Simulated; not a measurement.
**Cl on the 1x1 (111) surface of fcc Ni, ferromagnetic, one in a 2x1 cell, started at the site 'hollow Ni-Ni-Ni over Ni at depth 2.0 Å'**

Calculation: PBE (plane waves to 420 eV, PAW).

Set-up: 9 atoms, 6.0 Å thick at the start under the adsorbate (thin: gaps and levels are the slab's own); mesh 7x14x1; 0.1 eV smearing; dipole correction on; 4 atoms held, the rest relaxed; start symmetry kept, larger cells not searched; the Cl atoms form crowded rows, only one Ni–Ni spacing apart, so their mutual repulsion is part of the adsorption energy, which is not that of an isolated Cl; spin-polarised, no spin-orbit, no U, no dispersion correction. At the end it is bonded to Ni. In PBE it is, or lies within 0.03 eV of, the lowest of the starts that converged.

- adsorption energy against ½ Cl2(g): -0.80 eV
- work function of the top face: 5.17 eV
- change of the work function: 0.097 eV
- change of the step from the bottom to the top vacuum level, against the clean slab: 0.10 eV
- energy released by relaxation: 0.064 eV
- height of the binding atom over the mean of the host atoms within 0.3 Å of the top one: 2.074 Å
- magnetic moment of the cell: 5.35 μB
- nearest host atoms of the binding atom (each atom of the cell listed once, at its nearest periodic image): Ni at 2.24 Å, Ni at 2.75 Å, Ni at 4.14 Å
- largest move of a host atom: 0.02 Å
- note: in the relaxation the adsorbate left its starting site by 0.5 Å
- cost: roughly 26 core-minutes

A negative adsorption energy means that the adsorbate is more stable on the surface than in its reference.
